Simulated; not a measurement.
GaN: x(B) = 0.25, 8 atoms, Amm2

Consider GaN in the zinc blende structure (space group F-43m, No. 216; a = 4.4982 Å).

The other end (x = 1) is BN in the zinc blende structure (space group F-43m, No. 216): 5.88 Å³/atom, gap 4.99 eV.

It is then changed as follows: B replaces 25.0 % of the Ga, ordered in a cell of 8 atoms (starting symmetry Amm2) and fully relaxed.

The values are results of r2SCAN (PAW; 500 eV plane waves; no SOC), earlier PAW set, not measurements. Γ-centred 11×7×7 mesh, Fermi–Dirac width 0.05 eV, for the changed cell.

| quantity | base | changed | shift |
|---|---|---|---|
| volume per atom | 11.38 Å³ | 9.94 Å³ | -1.434 Å³ |
| density | 6.11 g/cm³ | 5.76 g/cm³ | -0.35 g/cm³ |
| shortest interatomic distance | 1.948 Å | 1.587 Å | -0.361 Å |
| band gap | 2.17 eV | 2.56 eV | +0.39 eV |
| gap character (in this cell's own zone, which can be folded) | direct at Γ | direct at Γ | – |
| electron mass | 0.17 mₑ (at Γ) | 0.24 mₑ along a, 0.27 mₑ along b, 0.25 mₑ along c (at Γ) | – |
| valence-band top at Γ (three highest levels, from the VBM) | 0.00, 0.00, 0.00 eV | 0.00, -0.17, -0.29 eV | – |
| mixing energy | – | +0.263 eV/atom | – |
| deviation of the volume from the linear (Vegard-type) interpolation | – | -0.6 % | – |
| bowing parameter b of this ordering, from Eg = [1−x] Eg[0] + x Eg[1] − b x [1−x] | – | 1.7 eV | – |
| mean first-shell distances | – | Ga–N 1.922 Å (end compound 1.948 Å), B–N 1.703 Å (end compound 1.563 Å) | – |

Final structure:

```
CELL_PARAMETERS angstrom
      3.05237     0.00000     0.00000
      0.00000     3.02370     4.30921
      0.00000    -3.02370     4.30921
ATOMIC_POSITIONS crystal
  N  0.50000 0.62338 0.62338
  N  0.00000 0.67005 0.10888
  N  0.00000 0.10888 0.67005
  N  0.50000 0.10537 0.10537
  B  0.00000 0.99047 0.99047
  Ga 0.50000 0.99963 0.50222
  Ga 0.50000 0.50222 0.99963
  Ga 0.00000 0.50001 0.50001
```

Cost of the whole job for the changed cell (relaxation, final SCF and bands): roughly 8 core-minutes.

These are small ordered cells, not random alloys; other orderings at the same x differ. Effective masses come from finite differences of ±0.01 Å⁻¹. Whether these cells are dynamically stable was not tested. This is not the structure that GaN has at room temperature and ambient pressure. k-point labels follow each cell's own Brillouin zone.
